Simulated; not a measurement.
Step by step: formation energy of FeGe (P2₁3) from the elements

We look at the formation energy of FeGe (P2₁3) from the elements. Reaction: Ge (diamond) + Fe (bcc) → FeGe (P2₁3). A negative value means that the right-hand side lies lower. The value is per atom of the solid.

FeGe (P2₁3), 8 atoms in the cell; spin state with PBE: parallel moments, net moment 4.2 μB a cell. Conventional cell: a = b = c = 4.664 Å, α = β = γ = 90.00°.

Fe (bcc, Im-3m), 1 atom in the cell; spin state with PBE: net moment 2.2 μB a cell.

The program with PAW potentials; structures come from PBE relaxations, nuclei static, no net charge. The program runs with its default PAW set. Other levels take these structures. The lattices are those relaxed with PBE, so at other levels the solids can be strained, which adds to the spread. A dispersion term (D3(BJ), or D4 for r2SCAN) was computed beside these levels and is taken off wherever the name lacks it. No search over spin orders was made beyond those shown. Where moments are parallel, another order may lie lower. The state moves with the level: FeGe (P2₁3) has a net moment of 7.3 μB with r2SCAN and 4.2 μB with PBE; Fe (bcc) has a net moment of 2.6 μB with r2SCAN and 2.2 μB with PBE.

Total energies of the cells in eV, at zero smearing width. They compare only within one column; the weights balance every element.

```csv
cell,atoms,weight,r2SCAN,PBE+D3(BJ)
FeGe (P2₁3),8,+1,-35154.14661,-35105.91654
Ge (diamond),2,−2,-8605.79234,-8590.52763
Fe (bcc),1,−4,-4485.88384,-4480.84286
```

r2SCAN: (-35154.14661) − 2 × (-8605.79234) − 4 × (-4485.88384) = 0.973 eV; dividing by 8 atoms gives 0.12 eV/atom.

PBE+D3(BJ): (-35105.91654) − 2 × (-8590.52763) − 4 × (-4480.84286) = -1.490 eV; dividing by 8 atoms gives -0.19 eV/atom.

What follows from the r2SCAN value: A formula unit of FeGe has 2 atoms, so it forms with 0.1217 × 2 = 0.243 eV, or 23.4 kJ/mol at 96.485 kJ/mol per eV.
